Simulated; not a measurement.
# Si (space group P6_3/mmc, No. 194; a cell from a computed database, its experimental status unchecked)

```cif
data_Si4
_chemical_formula_sum 'Si4'
_space_group_name_H-M_alt 'P63/mmc'
_space_group_IT_number 194
_space_group_name_Hall '-P 6c 2c'
_cell_length_a 3.85124
_cell_length_b 3.85124
_cell_length_c 6.36512
_cell_angle_alpha 90.000
_cell_angle_beta 90.000
_cell_angle_gamma 120.000
loop_
_atom_site_label
_atom_site_type_symbol
_atom_site_symmetry_multiplicity
_atom_site_Wyckoff_symbol
_atom_site_fract_x
_atom_site_fract_y
_atom_site_fract_z
_atom_site_occupancy
Si1 Si 4 f 0.33333 0.66667 0.06295 1
```

Level of theory: PBE (plane waves to 420 eV, PAW, without spin-orbit coupling), earlier PAW set. k-mesh 10×10×5 (Γ-centred); smearing 0.05 eV (Fermi–Dirac).

```yaml
volume_per_atom: 20.44 Å³
density: 2.28 g/cm³
band_gap: 0.45 eV, indirect, Γ → M
total_energy: -635.801 eV/atom (σ→0; compares only within this code and set-up)
```

Stability against distortions was not tested. This is not the structure that Si has at room temperature and ambient pressure.

The program is a code for electronic structure.
